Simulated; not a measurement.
Start of a relaxation of BP-ML on BP-ML on BP-ML on BP-ML on BP-ML (BP-ML is planar boron phosphide; facing B atop B, which symmetry holds and which is mostly a maximum against sliding; BP-ML a predicted or substrate-bound sheet, here free):

```xyz
10
Lattice="3.2058 0.0000 0.0000 -1.6029 2.7763 0.0000 0.0000 0.0000 31.4000" Properties=species:S:1:pos:R:3 pbc="T T T"
B      0.0000     1.8509     9.0000
P      1.6029     0.9254     9.0000
B      0.0000     1.8509    12.3500
P      0.0000     0.0000    12.3500
B      0.0000     1.8509    15.7000
P      1.6029     0.9254    15.7000
B      0.0000     1.8509    19.0500
P      0.0000     0.0000    19.0500
B      0.0000     1.8509    22.4000
P      1.6029     0.9254    22.4000
```

Calculation: PBE+D3(BJ) (plane waves to 420 eV, PAW). Scalar-relativistic, without spin–orbit coupling. Its k-point mesh 12×12×1, Fermi–Dirac width 0.01 eV. A dipole correction is on.

Held fixed: the whole cell; free forces relaxed under 0.012 eV/Å.

### Question
What does it relax into, and how much energy is released?

### Answer
The energy falls by 0.019 eV, and the end has space group P-6m2, which the start had and the run cannot lower; the largest move of an atom within the cell is 0.256 Å (B9).

```xyz
10
Lattice="3.2058 0.0000 0.0000 -1.6029 2.7763 0.0000 0.0000 0.0000 31.4000" Properties=species:S:1:pos:R:3 pbc="T T T"
B      0.0000     1.8509     8.7440
P      1.6029     0.9254     8.7452
B      0.0000     1.8509    12.2356
P      0.0000     0.0000    12.2352
B      0.0000     1.8509    15.7003
P      1.6029     0.9254    15.7003
B      0.0000     1.8509    19.1639
P      0.0000     0.0000    19.1643
B      0.0000     1.8509    22.6562
P      1.6029     0.9254    22.6551
```
